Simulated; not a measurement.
**A computed series for TaC: alloy series**

The parent structure is TaC in the rock salt structure (space group Fm-3m, No. 225).

```xyz
2
Lattice="0.0000 2.2200 2.2200 2.2200 0.0000 2.2200 2.2200 2.2200 0.0000" Properties=species:S:1:pos:R:3 pbc="T T T"
C      0.0000     0.0000     0.0000
Ta     2.2200     2.2200     2.2200
```

The other end (x = 1) is TaTe in the rock salt structure (space group Fm-3m, No. 225; a hypothetical phase, not in the database extracts checked): 22.23 Å³/atom, gap zero; this end may not be an ambient phase.

Te replaces a fraction x of C; each row is one arrangement (x, atoms in the cell, starting space group), with cell and atoms relaxed within that symmetry. In the Pm-3m cell symmetry fixes every atom's site, so only the lattice constant could relax, and its mixing energy could fall if the symmetry were broken.

Method: PBEsol (plane waves to 420 eV, PAW, no spin-orbit coupling).

Notes on the quantities. mixing energy: to 0.01 eV only: unlike meshes or grids; against an end that may be hypothetical; deviation of the volume from the linear: Vegard-type) interpolation.

| change | density | mixing energy | shortest interatomic distance | deviation of the volume from the linear |
|---|---|---|---|---|
| base | 14.64 g/cm³ | – | 222.0 pm | – |
| x(Te) = 0.25, 8 atoms, Pm-3m | 13.04 g/cm³ | +1.10 eV/atom | 241.7 pm | +2.6 % |
| x(Te) = 0.25, 8 atoms, I4/mmm | 13.10 g/cm³ | +0.83 eV/atom | 202.7 pm | +2.1 % |
| x(Te) = 0.333, 6 atoms, I4/mmm | 12.72 g/cm³ | +0.84 eV/atom | 207.1 pm | +2.8 % |
| x(Te) = 0.5, 8 atoms, I4_1/amd | 11.90 g/cm³ | +0.40 eV/atom | 201.6 pm | +5.5 % |

These are small ordered cells, not random alloys; other orderings at the same x differ. No phonon test of stability was made. The final runs are not spin-polarised. An odd electron count without spin: TaC, TaTe and Ta3TeC2. TaTe and Ta2TeC have a high density of states at the Fermi level and may be magnetic at this level.

The program is a first-principles code.
